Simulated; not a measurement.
How the cohesive energy of Ti (model structure, from the diamond type, Fd-3m, No. 227) moves with the method

No measured value is used here.

| level (code) | value (eV/atom) | cell (Å³/atom) |
|---|---|---|
| LDA | 4.16 | 19.05 |
| PBE | 2.92 | 22.90 |
| PBEsol | 3.44 | 21.00 |
| r²SCAN | 2.09 | 21.38 |

LDA, PBE, PBEsol, r²SCAN: the crystal's run has no spin polarisation, so it can have missed a magnetic state. The free atoms are spin-polarised: they hold about 4 μB under PBE, PBEsol and r²SCAN, and about 3.3 μB with fractional occupations under LDA. The real Ti atom's ground state is 3d²4s², with two unpaired electrons, so these values refer to other atomic states. Each level is taken at its own relaxed cell. Cutoffs differ between the levels. The program's density-functional and Hartree–Fock values are scalar-relativistic unless marked +SOC, with PAW data made under PBE.

A model structure was made by putting elements into a prototype or built by hand; it is no filed structure, need not be a known phase, and can be a saddle point held by its symmetry.

The program is a quantum-chemistry and plane-wave code.
